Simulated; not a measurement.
Consider ZnS in the rock salt structure (space group Fm-3m, No. 225; a = 5.018 Å; a hypothetical phase, not in the database extracts checked; relaxed with 0.1 eV smearing). Axes: x, y, z lie along the cube axes.

The values are results of PBEsol/PAW, scalar-relativistic without spin-orbit coupling, not measurements.

Now apply this change: an isotropic linear strain of +1.39 %; the atoms relax in the strained cell.

Problem. Predict the stress tensor and what it implies for the stiffness.

Solution. Stress of the strained cell less that of the base (GPa, compression positive):
```
   -3.7     0.0     0.0
    0.0    -3.7     0.0
    0.0     0.0    -3.7
```

Then B = −ΔP/(ΔV/V₀) with ΔV/V₀ = 0.0423 gives secant stiffness values (nonlinear terms included at this strain): B ≈ 88 GPa.

As a check, the harmonic strain energy −½ V₀ Δσ:ε is 7.7 meV/atom; the computed energy rise is 8.1 meV/atom.

Stability against distortions was not tested. The final runs are not spin-polarised.
